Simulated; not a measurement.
Start of a relaxation of a free linear chain of V atoms:

```xyz
2
Lattice="11.0000 0.0000 0.0000 0.0000 11.0000 0.0000 0.0000 0.0000 4.4000" Properties=species:S:1:pos:R:3 pbc="T T T"
V      5.5000     5.5000     0.0000
V      5.5000     5.5000     2.2000
```
Starting moments (μB, in the order of the record's atoms V V): 3.0 3.0.

The numbers are results of PBE (plane waves to 420 eV, PAW), not measurements. Mesh 1×1×70. Collinear spin, started with parallel moments. One-dimensional cell, images about 11 Å apart. A hypothetical model. No Hubbard term is applied. Fermi–Dirac width 0.02 eV. Another spin order (moments antiparallel) lies lower. The period is free, but symmetry keeps the atoms evenly spaced, so pairing into dimers is not tested.

Problem. What does it relax into, and how much energy is released?

Solution. The free energy falls by 0.103 eV a period.

```xyz
2
Lattice="11.0000 0.0000 0.0000 0.0000 11.0000 0.0000 0.0000 0.0000 4.1698" Properties=species:S:1:pos:R:3 pbc="T T T"
V      5.5000     5.5000     0.0000
V      5.5000     5.5000     2.0849
```
